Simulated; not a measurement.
Band offset of AlN/GaN (001) on AlN by the potential line-up, from a (001) superlattice of 6 double layers of AlN and 6 of GaN (both in the zinc blende type), in-plane lattice that of AlN strained by -2 %; the cell holds Al6N12Ga6 (AlN and GaN held in this type, which need not be the stable form). Offsets are the edge of GaN less that of AlN.

Values marked by level come from PBE (plane waves to 420 eV, PAW); r2SCAN (plane waves to 500 eV, PAW); HSE06 (plane waves to 420 eV, PAW); HSE06 with spin-orbit coupling (plane waves to 420 eV, PAW). Geometries and values that name no level are of the first. Values not marked SOC have no spin–orbit coupling; PBE gaps are too small against experiment. Its k-point mesh 8×8×1, Fermi–Dirac width 0.01 eV. HSE06 ran on meshes of its own (6×6×1, 7×7×5, 7×7×4, 6×6×4); its edges and gaps are taken over the mesh and over extra points off it, mostly where PBE has its edges.

```json
[
 {"quantity (eV)": "valence edge over the bulk's mean potential (HSE06)", "AlN": "2.715", "GaN": "4.016"},
 {"quantity (eV)": "conduction edge over the same (HSE06)", "AlN": "7.136", "GaN": "6.948"}
]
```

In the superlattice the mean electrostatic potential energy in GaN lies -0.261 eV against that in AlN (PBE).

**Question.** Work out the offsets and the type of alignment.

**Answer.** Valence: 4.016 − (2.715) + (-0.261) = +1.04 eV. Conduction: 6.948 − (7.136) + (-0.261) = -0.45 eV. The junction is type I (straddling).
